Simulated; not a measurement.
We consider rock-salt ZrN, described by r²SCAN (PAW).

A relaxed, unreconstructed slab of the (100) face has 12 atoms, two equal faces of 10.516 Å² each and an energy of -27500.3045 eV. A bulk cell of 4 atoms with the same orientation and in-plane k mesh has -9167.4402 eV. Energies are extrapolated to zero smearing.

Numerical settings: plane-wave cutoff 500 eV, 14×14×1 k mesh (along the axes of the cell as run), Fermi–Dirac smearing 0.05 eV, scalar-relativistic PAW data made under PBE.

Worked out: γ = (E_slab − N E_bulk per atom)/2A = [-27500.3045 − 12 × (-9167.4402/4)]/(2 × 10.516) = 0.0959 eV/Å². With 16.022 J/m² per eV/Å² this is 1.54 J/m², or 1.01 eV per surface cell and face.
